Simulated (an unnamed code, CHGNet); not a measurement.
For AlB2-type NbB2, the machine-learned potential CHGNet 0.3.0 (trained on PBE and PBE+U data) gives:

| Quantity | Value |
|---|---|
| lattice parameter a | 3.099 Å |
| c axis length | 3.398 Å |

Task: What does r²SCAN-D4 (PAW; the unnamed code) give for the same quantities?

Result: 
- lattice constant a: 3.097 Å (is nearly the same)
- lattice parameter c: 3.304 Å (drops by 2.8 %)

Changes are worked out from the printed values.

Unless a cell is named, each level is at its own relaxed cell (CHGNet 0.3.0 9.42, r²SCAN-D4 9.15 Å³/atom).

The unnamed code's density-functional and Hartree–Fock values are scalar-relativistic unless marked +SOC, with PAW data made under PBE.
